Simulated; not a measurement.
The parent structure is CoSn (space group P6/mmm, No. 191; a = 5.242 Å, c = 4.188 Å; non-magnetic).

Method: r2SCAN, no SOC.

Before the change:

- Largest site moment: 0.00 μB
- c/a ratio: 0.799
- Shortest interatomic distance: 2.583 Å

Now apply this change: full substitution Sn → As; the structure is relaxed again.

Tabulated Pauling electronegativity and covalent radius: Sn 1.96, 1.39 Å; As 2.18, 1.19 Å.

What happens to the largest site moment, c/a ratio and shortest interatomic distance?

The largest site moment goes from zero to 0.60 μB; the c/a ratio decreases by 0.092 to 0.707; the shortest interatomic distance decreases by 0.2349 Å (2.583 Å → 2.349 Å).

The magnetic state is the one reached from the starting moments; the real material's order can differ, and small cells can't hold many antiferromagnetic ones. Whether these cells are dynamically stable was not tested. As relaxed here, CoAs is a hypothetical phase, not in the database extracts checked. Both relaxations started from parallel moments of 3 μB on each Co: in CoAs they fell to 0.60 μB and stayed ferromagnetic, in CoSn they vanished. Spin-polarised in the final run: CoAs; the other runs are not.
